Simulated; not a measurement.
## Effect of Si on a C site (antisite), symmetric start on SiC

Start from the 8-atom unit cell of 4H-SiC (space group P6_3mc, No. 186; a = 3.078 Å, c = 10.076 Å) at its relaxed geometry.

Now apply this change: one C atom is replaced by Si, atoms relaxed at fixed cell.

Computed with r2SCAN, no spin-orbit coupling. Settings: 9×9×9 k-points, 0.01 eV Fermi–Dirac smearing.

| quantity | base | changed | shift |
|---|---|---|---|
| energy gained by relaxation | – | 4.37 eV | – |
| largest displacement of a host atom from its site in the perfect cell | – | 0.40 Å | – |

The cell is one unit cell wide, so Si replaces every C atom of one layer: this is an ordered compound, not a dilute defect. The mesh was chosen for an insulator and is coarse for the gapless case. The defect started on the symmetric site and kept its symmetry, so it may sit on a saddle. Starting moments died away, wholly or in part, for Si on a C site (antisite); another magnetic solution may exist. The defect cell is spin-polarised and ends with 0.0 μB.
